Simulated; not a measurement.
Model: wurtzite AlN(10-10), 3x2 cell, 3 double layers, lowest double layer fixed; cell 9.3 x 10.0 Å; about 6 Å thick over the host's atoms, 24 atoms held. These are PBE-D3(BJ) (plane waves to 420 eV, PAW) values and carry that method's errors. k mesh 1 x 1 x 1. The slab states were run without spin polarisation. Slab thickness, cell and mesh are as stated and are not converged limits. Electronic energies at 0 K: ends relaxed, saddle points by climbing-image NEB or a search from the band's top, no zero-point energy. The saddle order is not shown. The ends were relaxed from one prepared geometry each.

Elementary step: Pd adatom hops from its lowest site to the site near off-top between AlN.

Start:

```
atom    x (Å)   y (Å)  z (Å)
------  -----  ------  -----
N(27)   4.679   4.328  6.372
N(39)   4.661   9.325  6.321
N(48)   6.223  11.763  7.233
Al(49)  6.223   9.952  7.187
N(51)   7.768   4.328  6.372
N(60)   6.224   6.845  7.239
Al(61)  6.223   5.048  7.013
N(63)   7.786   9.325  6.322
Pd(a0)  6.212   8.123  8.864
```

End:

| atom | x (Å) | y (Å) | z (Å) |
|---|---|---|---|
| N(27) | 4.668 | 4.331 | 6.348 |
| N(39) | 4.669 | 9.317 | 6.361 |
| N(48) | 6.224 | 11.831 | 7.210 |
| Al(49) | 6.224 | 10.075 | 6.976 |
| N(51) | 7.780 | 4.331 | 6.348 |
| N(60) | 6.224 | 6.832 | 7.157 |
| Al(61) | 6.224 | 4.963 | 7.139 |
| N(63) | 7.778 | 9.317 | 6.361 |
| Pd(a0) | 6.224 | 6.275 | 9.120 |

Give the geometry at the top of the path.


```
atom    x (Å)  y (Å)  z (Å)
------  -----  -----  -----
N(27)    4.68   4.32   6.39
N(39)    4.66   9.32   6.35
N(48)    6.22  11.77   7.24
Al(49)   6.22   9.98   7.09
N(51)    7.77   4.32   6.39
N(60)    6.22   6.84   7.05
Al(61)   6.22   5.03   7.09
N(63)    7.79   9.32   6.35
Pd(a0)   6.22   7.23   9.00
```
It lies 0.46 eV over the start.
